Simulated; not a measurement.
## Response to strain in Sn

Consider Sn in the diamond structure (space group Fd-3m, No. 227; a = 6.656 Å; relaxed with 0.1 eV smearing). Axes: x, y, z lie along the cube axes.

Strains are applied to the cell and any free atomic positions relax; under biaxial strain the out-of-plane vector relaxes too.

Method: PBE (plane waves to 420 eV, PAW, no SOC), earlier PAW set.

Candidates:
(a) biaxial strain +1.04 %, plane normal [110], relaxed out of plane
(b) biaxial strain +4.93 %, plane normal [110], relaxed out of plane
(c) uniaxial strain ε_zz = −4.59 %
(d) isotropic strain −5.14 %

Notes on the quantities. energy relative to the base: free energy F.

Q: Order them by energy relative to the base, lowest first.

A: (a) biaxial strain +1.04 %, plane normal [110], relaxed out of plane (+1.8 meV/atom), (c) uniaxial strain ε_zz = −4.59 % (+14 meV/atom), (b) biaxial strain +4.93 %, plane normal [110], relaxed out of plane (+37 meV/atom), (d) isotropic strain −5.14 % (+120 meV/atom)

A biaxial case was relaxed in a doubled cell and then solved in the primitive one. Stability against distortions was not tested.

The program is an electronic-structure code.
